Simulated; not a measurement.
Cost and result by functional for the adsorption energy of H on the 1x1 (111) surface of fcc Au (the real clean face reconstructs), one in a 2x2 cell, started at the site 'hollow Au-Au-Au over Au at depth 2.4 Å', in the program (plane waves, PAW). Single points on the PBE structure, on one kind of machine; costs are rough ratios of the slab run's core time (references not counted) to the cheapest single point. r2SCAN's cost holds its higher cutoff (500 against 420 eV). Differences are taken against r2SCAN for comparison alone: no measured value is at hand, so the table doesn't rank accuracy.

Set-up: 17 atoms, 7.2 Å thick at the start under the adsorbate (thin: gaps and levels are the slab's own); mesh 6x6x1; 0.1 eV smearing; dipole correction on; 8 atoms held, the rest relaxed; held to the start's symmetry, so lower structures may exist; no spin, no spin-orbit, no U, no dispersion correction. At the end it is bonded to 3 Au. In PBE this state lies 0.04 eV over the lowest of the starts that converged ('hollow Au-Au-Au over Au at depth 4.8 Å'). These notes are the PBE run's. Adsorption energies are against ½ H2(g). A negative adsorption energy means that the adsorbate is more stable on the surface than in its reference.

| functional | relative cost | adsorption energy (eV) | less r2SCAN (eV) |
|---|---|---|---|
| RPBE | 1 | 0.38 | 0.17 |
| r2SCAN | 2 | 0.21 | 0.00 |
| PBE (the relaxed run's value) | – | 0.21 | 0.00 |

The values span 0.17 eV, while the single points' costs differ by a factor of roughly 2. Differences are of unrounded values.

The program is a code for electronic structure.
